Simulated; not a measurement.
# Point defects in WS2

The reference is a 12-atom supercell of WS2 in the 2H-MoS2 type structure (space group P6_3/mmc, No. 194; a = 3.1541 Å, c = 12.1373 Å; layered, stacked along the Cartesian z axis) at its relaxed geometry.

One neutral defect a cell, atoms relaxed at fixed cell.

Calculations: unnamed code, PBE-D3(BJ), PAW, cutoff 420 eV, scalar-relativistic without spin-orbit coupling.

| change | pressure | largest displacement of a host atom from its site in the perfect cell |
|---|---|---|
| perfect supercell | 0.0 GPa | – |
| Re on a W site | -0.4 GPa | 0.10 Å |
| Pb on a S site | 2.9 GPa | 0.40 Å |
| Se on a S site | 1.2 GPa | 0.07 Å |

The cell is small, so the values are those of an ordered compound at a high defect concentration; dilute-limit values will differ. The mesh was chosen for an insulator and is coarse for the gapless case. Starting moments died away, wholly or in part, in all three defect cells. That is expected for Se, which has as many valence electrons as S; for Re and Pb another magnetic solution may exist.
